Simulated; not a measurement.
A periodic model of liquid or glassy (it is in mid-quench) Si₄₈O₉₄: The frame is taken from the quench, at a set temperature of 1440 K (mean kinetic temperature of the ramp that ends there 1804 K), run with the CHGNet potential and a short-range wall. O atoms were pushed apart under 1.9 Å during the dynamics, to hinder bonds among them. The volume is set by the preparation, not predicted. It is a model cell: composition and starting density were chosen by hand, and all elements were melted together. Formal charges leave 4 electrons over. The stretch lasted under a few ps.

```yaml
crystal:
  lattice:
    - [12.88078, 0.00000, 0.00000]
    - [0.00000, 12.88078, 0.00000]
    - [0.00000, 0.00000, 12.88078]
  atoms:
    - { symbol: Si, position: [0.72320, 0.65703, 0.47779] }
    - { symbol: Si, position: [0.34765, 0.42183, 0.47231] }
    - { symbol: Si, position: [0.37279, 0.90147, 0.47589] }
    - { symbol: Si, position: [0.61806, 0.46369, 0.92158] }
    - { symbol: Si, position: [0.45307, 0.07841, 0.93947] }
    - { symbol: Si, position: [0.26096, 0.49430, 0.09514] }
    - { symbol: Si, position: [0.67248, 0.00462, 0.18398] }
    - { symbol: Si, position: [0.66499, 0.23761, 0.51314] }
    - { symbol: Si, position: [0.73152, 0.80238, 0.90532] }
    - { symbol: Si, position: [0.97060, 0.97165, 0.64931] }
    - { symbol: Si, position: [0.96393, 0.83728, 0.46995] }
    - { symbol: Si, position: [0.13056, 0.34604, 0.97539] }
    - { symbol: Si, position: [0.61580, 0.40370, 0.69542] }
    - { symbol: Si, position: [0.60462, 0.84801, 0.52054] }
    - { symbol: Si, position: [0.92464, 0.66439, 0.59401] }
    - { symbol: Si, position: [0.19763, 0.41394, 0.29524] }
    - { symbol: Si, position: [0.90896, 0.34266, 0.46295] }
    - { symbol: Si, position: [0.50137, 0.95270, 0.30265] }
    - { symbol: Si, position: [0.68627, 0.03065, 0.86496] }
    - { symbol: Si, position: [0.72888, 0.02663, 0.61454] }
    - { symbol: Si, position: [0.03231, 0.15246, 0.36651] }
    - { symbol: Si, position: [0.12909, 0.11652, 0.57354] }
    - { symbol: Si, position: [0.92950, 0.31031, 0.08329] }
    - { symbol: Si, position: [0.44210, 0.40095, 0.03599] }
    - { symbol: Si, position: [0.54146, 0.69202, 0.94813] }
    - { symbol: Si, position: [0.99877, 0.96166, 0.01582] }
    - { symbol: Si, position: [0.87299, 0.97637, 0.33854] }
    - { symbol: Si, position: [0.95285, 0.45839, 0.26579] }
    - { symbol: Si, position: [0.14707, 0.82229, 0.93866] }
    - { symbol: Si, position: [0.33083, 0.09249, 0.53499] }
    - { symbol: Si, position: [0.95012, 0.35302, 0.87678] }
    - { symbol: Si, position: [0.95551, 0.80097, 0.80344] }
    - { symbol: Si, position: [0.27942, 0.88996, 0.25299] }
    - { symbol: Si, position: [0.33414, 0.28123, 0.87792] }
    - { symbol: Si, position: [0.87075, 0.14461, 0.95036] }
    - { symbol: Si, position: [0.51285, 0.56561, 0.55930] }
    - { symbol: Si, position: [0.70946, 0.62820, 0.04863] }
    - { symbol: Si, position: [0.30968, 0.23273, 0.35626] }
    - { symbol: Si, position: [0.36292, 0.18975, 0.13385] }
    - { symbol: Si, position: [0.26607, 0.28293, 0.65303] }
    - { symbol: Si, position: [0.55124, 0.17556, 0.29528] }
    - { symbol: Si, position: [0.86897, 0.43932, 0.67155] }
    - { symbol: Si, position: [0.15111, 0.08463, 0.17308] }
    - { symbol: Si, position: [0.17232, 0.71084, 0.15028] }
    - { symbol: Si, position: [0.37121, 0.84124, 0.87545] }
    - { symbol: Si, position: [0.95052, 0.80618, 0.18780] }
    - { symbol: Si, position: [0.43548, 0.78619, 0.64067] }
    - { symbol: Si, position: [0.82645, 0.64249, 0.25048] }
    - { symbol: O, position: [0.40847, 0.30076, 0.11538] }
    - { symbol: O, position: [0.18663, 0.58475, 0.15600] }
    - { symbol: O, position: [0.24204, 0.40417, 0.18335] }
    - { symbol: O, position: [0.75569, 0.59397, 0.15985] }
    - { symbol: O, position: [0.43857, 0.51104, 0.47273] }
    - { symbol: O, position: [0.72206, 0.53266, 0.96269] }
    - { symbol: O, position: [0.56206, 0.41621, 0.02769] }
    - { symbol: O, position: [0.64051, 0.13901, 0.20238] }
    - { symbol: O, position: [0.62024, 0.40002, 0.81819] }
    - { symbol: O, position: [0.53712, 0.85781, 0.61922] }
    - { symbol: O, position: [0.74595, 0.42350, 0.68364] }
    - { symbol: O, position: [0.25096, 0.84228, 0.87828] }
    - { symbol: O, position: [0.28379, 0.39065, 0.58736] }
    - { symbol: O, position: [0.09350, 0.92919, 0.94353] }
    - { symbol: O, position: [0.05246, 0.74444, 0.88925] }
    - { symbol: O, position: [0.60710, 0.30225, 0.60327] }
    - { symbol: O, position: [0.95745, 0.71585, 0.71031] }
    - { symbol: O, position: [0.77424, 0.28829, 0.48410] }
    - { symbol: O, position: [0.94003, 0.03808, 0.93070] }
    - { symbol: O, position: [0.04979, 0.30062, 0.06141] }
    - { symbol: O, position: [0.08527, 0.09387, 0.45784] }
    - { symbol: O, position: [0.59352, 0.67513, 0.06822] }
    - { symbol: O, position: [0.65226, 0.75501, 0.44897] }
    - { symbol: O, position: [0.76721, 0.62105, 0.35783] }
    - { symbol: O, position: [0.17833, 0.76375, 0.03688] }
    - { symbol: O, position: [0.29081, 0.31883, 0.76896] }
    - { symbol: O, position: [0.22339, 0.02876, 0.57960] }
    - { symbol: O, position: [0.02983, 0.88689, 0.56534] }
    - { symbol: O, position: [0.07590, 0.34162, 0.86322] }
    - { symbol: O, position: [0.37900, 0.79689, 0.74759] }
    - { symbol: O, position: [0.59557, 0.24820, 0.40721] }
    - { symbol: O, position: [0.41026, 0.99177, 0.54287] }
    - { symbol: O, position: [0.48601, 0.66890, 0.63585] }
    - { symbol: O, position: [0.40590, 0.17777, 0.88929] }
    - { symbol: O, position: [0.04692, 0.05625, 0.09948] }
    - { symbol: O, position: [0.88585, 0.36921, 0.98422] }
    - { symbol: O, position: [0.97104, 0.91676, 0.76934] }
    - { symbol: O, position: [0.38295, 0.51074, 0.07670] }
    - { symbol: O, position: [0.62583, 0.57373, 0.50624] }
    - { symbol: O, position: [0.58384, 0.90700, 0.21820] }
    - { symbol: O, position: [0.91463, 0.08413, 0.35388] }
    - { symbol: O, position: [0.40337, 0.37521, 0.92156] }
    - { symbol: O, position: [0.84046, 0.75394, 0.22662] }
    - { symbol: O, position: [0.51925, 0.88606, 0.43115] }
    - { symbol: O, position: [0.89017, 0.23294, 0.86584] }
    - { symbol: O, position: [0.62211, 0.76021, 0.86718] }
    - { symbol: O, position: [0.92125, 0.43002, 0.78686] }
    - { symbol: O, position: [0.68714, 0.04206, 0.73559] }
    - { symbol: O, position: [0.53519, 0.47084, 0.63977] }
    - { symbol: O, position: [0.30938, 0.12493, 0.40957] }
    - { symbol: O, position: [0.93844, 0.35948, 0.59197] }
    - { symbol: O, position: [0.52040, 0.06544, 0.35577] }
    - { symbol: O, position: [0.95735, 0.89445, 0.29464] }
    - { symbol: O, position: [0.00424, 0.27329, 0.42382] }
    - { symbol: O, position: [0.15779, 0.22548, 0.62730] }
    - { symbol: O, position: [0.22926, 0.24760, 0.94162] }
    - { symbol: O, position: [0.77340, 0.72501, 0.99506] }
    - { symbol: O, position: [0.21349, 0.44404, 0.99528] }
    - { symbol: O, position: [0.39394, 0.17763, 0.26067] }
    - { symbol: O, position: [0.89803, 0.43261, 0.38816] }
    - { symbol: O, position: [0.83859, 0.78716, 0.83408] }
    - { symbol: O, position: [0.98754, 0.71581, 0.49217] }
    - { symbol: O, position: [0.35284, 0.19778, 0.61335] }
    - { symbol: O, position: [0.06101, 0.73962, 0.19784] }
    - { symbol: O, position: [0.78319, 0.00524, 0.25515] }
    - { symbol: O, position: [0.53364, 0.56134, 0.91107] }
    - { symbol: O, position: [0.35464, 0.80592, 0.54244] }
    - { symbol: O, position: [0.68697, 0.12449, 0.55398] }
    - { symbol: O, position: [0.56964, 0.05749, 0.90081] }
    - { symbol: O, position: [0.10405, 0.13725, 0.26951] }
    - { symbol: O, position: [0.26951, 0.76694, 0.20513] }
    - { symbol: O, position: [0.26943, 0.86870, 0.37686] }
    - { symbol: O, position: [0.85269, 0.91588, 0.45875] }
    - { symbol: O, position: [0.91359, 0.53667, 0.61716] }
    - { symbol: O, position: [0.89057, 0.18716, 0.08239] }
    - { symbol: O, position: [0.85547, 0.00941, 0.62149] }
    - { symbol: O, position: [0.41147, 0.09893, 0.06945] }
    - { symbol: O, position: [0.94034, 0.58065, 0.23347] }
    - { symbol: O, position: [0.76271, 0.10993, 0.92602] }
    - { symbol: O, position: [0.20963, 0.96687, 0.19234] }
    - { symbol: O, position: [0.25960, 0.46882, 0.39227] }
    - { symbol: O, position: [0.92884, 0.87137, 0.09104] }
    - { symbol: O, position: [0.43029, 0.74650, 0.93784] }
    - { symbol: O, position: [0.72584, 0.92848, 0.92823] }
    - { symbol: O, position: [0.69433, 0.93628, 0.54134] }
    - { symbol: O, position: [0.24730, 0.15608, 0.14673] }
    - { symbol: O, position: [0.38909, 0.93636, 0.24308] }
    - { symbol: O, position: [0.40997, 0.95537, 0.91372] }
    - { symbol: O, position: [0.20576, 0.27806, 0.31699] }
    - { symbol: O, position: [0.37723, 0.31503, 0.41409] }
    - { symbol: O, position: [0.04952, 0.07925, 0.66717] }
    - { symbol: O, position: [0.08015, 0.45169, 0.28963] }
    - { symbol: O, position: [0.89216, 0.38303, 0.18536] }
    - { symbol: O, position: [0.79303, 0.66576, 0.57892] }
```

Computed with PBE, scalar-relativistic without spin-orbit coupling (plane waves to 420 eV, PAW). Sampling: the zone centre alone; Fermi-Dirac width 0.1 eV; no spin polarisation.

Question: What static pressure (without the ions' kinetic part) does the frame have on this sampling and cutoff?

Answer: 4.03 GPa

Question: Which atoms bear the largest forces, and how large is the r.m.s. force component?

Answer: O89 (8.68 eV/Å along [0.58, 0.80, 0.14]), Si17 (8.42 eV/Å along [-0.43, -0.49, 0.76]), Si3 (8.02 eV/Å along [-0.22, -0.23, -0.95]), Si13 (7.63 eV/Å along [0.65, -0.51, -0.56]), Si48 (7.09 eV/Å along [-0.13, -0.98, 0.16]), O91 (6.80 eV/Å along [0.32, 0.91, -0.26]), O108 (6.30 eV/Å along [0.04, 0.65, -0.76]), O130 (6.29 eV/Å along [0.20, 0.53, -0.82]). The r.m.s. component is 2.06 eV/Å.
